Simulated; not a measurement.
Adsorption energy and surface dipole of Si on the 1x1 (0001) surface of hexagonal WC (cut with top plane W), one in a 1x1 cell, started at the site 'over C at depth 1.4 Å', worked from the runs' numbers; total energies count from the potentials' own zero.

These are PBE (plane waves to 420 eV, PAW) values and carry that method's errors.

Set-up: 8 atoms, 8.4 Å thick at the start under the adsorbate (thin: gaps and levels are the slab's own); mesh 12x12x1; 0.1 eV smearing; dipole correction on; 3 atoms held, the rest relaxed; held to the start's symmetry, so lower structures may exist; no spin, no spin-orbit, no U, no dispersion correction. At the end it is bonded to W. In PBE it is, or lies within 0.03 eV of, the lowest of the starts that converged.

| quantity | value |
|---|---|
| slab with the adsorbate | -42926.100 eV |
| clean slab, same cell and mesh | -42289.908 eV |
| reference, bulk silicon, per atom (not a free atom) | -635.810 eV |
| area of the cell | 7.39 Å² |
| change of the step from the bottom to the top vacuum level | 0.646 eV |

Q: What is the adsorption energy against this reference?

A: E(slab + adsorbate) − E(slab) − E(reference) = -0.38 eV, so in this state the adsorbate is more stable than in the reference, at a coverage of 13.52 a nm².

Q: What dipole does adsorption add to the slab along the outward normal (Helmholtz relation, ε₀ = 0.005526 e/(V·Å))?

A: p = −ε₀·A·ΔV = -0.026 e·Å = -0.13 D; its negative end points to the vacuum, which raises the vacuum level.
